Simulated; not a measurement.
**GaN: pressure series**

The parent structure is GaN in the wurtzite structure (space group P6_3mc, No. 186).

```
GaN
1.0
    3.18330     0.00000     0.00000
   -1.59165     2.75682     0.00000
    0.00000     0.00000     5.18388
Ga N
2 2
Direct
  0.66667   0.33333   0.00099
  0.33333   0.66667   0.50099
  0.66667   0.33333   0.62421
  0.33333   0.66667   0.12421
```

Cell and atoms are relaxed at each pressure.

Calculations: DFT with r2SCAN, PAW potentials and a 500 eV plane-wave cutoff, without spin-orbit coupling, earlier PAW set.

```csv
pressure (GPa),band gap (eV)
-2,2.28
-1,2.32
0,2.35
3,2.45
7,?
15,2.81
```

Fit E_g = E₀ + αP + βP² to the rows shown and predict the withheld row.

Least squares on the printed values gives E₀ = 2.35 eV, α = 33.9 meV/GPa, β = -0.22 meV/GPa² (largest residual 0.00 eV); this predicts 2.58 eV, and the run gives 2.58 eV, in agreement.

Load acts through the strain it causes; cell and atoms are relaxed under it. No phonon test of stability was made. Wurtzite GaN turns to the denser rocksalt phase only well above the highest pressure here; that phase was not computed.
